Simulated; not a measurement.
Consider BP in the zinc blende structure (space group F-43m, No. 216; a = 4.548 Å). Axes: x, y, z lie along the cube axes.

(Cell as relaxed with PBE.)

Levels (PAW, earlier PAW set): PBE (420 eV, no spin-orbit coupling); r2SCAN (500 eV, no spin-orbit coupling).

Each level relaxes its own structure.

```json
[
 {"base": "volume per atom", "PBE": "11.76 Å³", "r2SCAN": "11.67 Å³"},
 {"base": "lattice parameter a", "PBE": "4.548 Å", "r2SCAN": "4.536 Å"},
 {"base": "band gap", "PBE": "1.25 eV", "r2SCAN": "1.41 eV"}
]
```

One thing is altered: the cell is compressed by 1.31 % along z with no lateral relaxation; the atoms relax in the strained cell.

| quantity | PBE | r2SCAN |
|---|---|---|
| band gap | 1.03 eV | ___ |
| valence-band top at Γ (three highest levels, from the VBM) | 0.00, -0.13, -0.13 eV | ___ |
| stress (xx, yy, zz, yz, xz, xy; compression positive) | (1.03, 1.03, 4.51, 0.00, 0.00, 0.00) GPa | ___ |
| shift of the gap caused by the change | -0.22 eV | ___ |

Predict the r2SCAN column.


- band gap, r2SCAN: 1.18 eV
- valence-band top at Γ (three highest levels, from the VBM), r2SCAN: 0.00, -0.14, -0.14 eV
- stress (xx, yy, zz, yz, xz, xy; compression positive), r2SCAN: (1.02, 1.02, 4.80, 0.00, 0.00, 0.00) GPa
- shift of the gap caused by the change, r2SCAN: -0.23 eV

PBE's band gap lies 0.15 eV below r2SCAN's. Neither level is exact; r2SCAN is the comparison here, not a measurement.

Whether these cells are dynamically stable was not tested.
